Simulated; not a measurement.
Start from KCl in the rock salt structure (space group Fm-3m, No. 225; a = 6.3814 Å). Axes: x, y, z lie along the cube axes.

Computed with an electronic-structure code, PBE, PAW, cutoff 420 eV, no spin-orbit coupling.

For the base:

```
Property               Result
-------------  --------------
Band gap              5.05 eV
Electron mass  0.45 mₑ (at Γ)
```

Modification: tensile biaxial strain of 1.25 % in the plane normal to [111], as in epitaxy on a mismatched substrate; the out-of-plane cell vector and the atoms relax.

Question: What does the calculation give for the in-plane stress, band gap, out-of-plane strain, electron mass and energy relative to the base after the change?

Answer: The mean in-plane stress (compression positive) comes out as -0.3 GPa; the band gap drops by 0.074 eV to 4.97 eV; the out-of-plane strain is -1.18 %; the electron mass changes from 0.45 mₑ (at Γ) to 0.46 mₑ (at Γ); the energy rises by 0.8 meV/atom.

Effective masses come from finite differences of ±0.01 Å⁻¹. Stability against distortions was not tested.
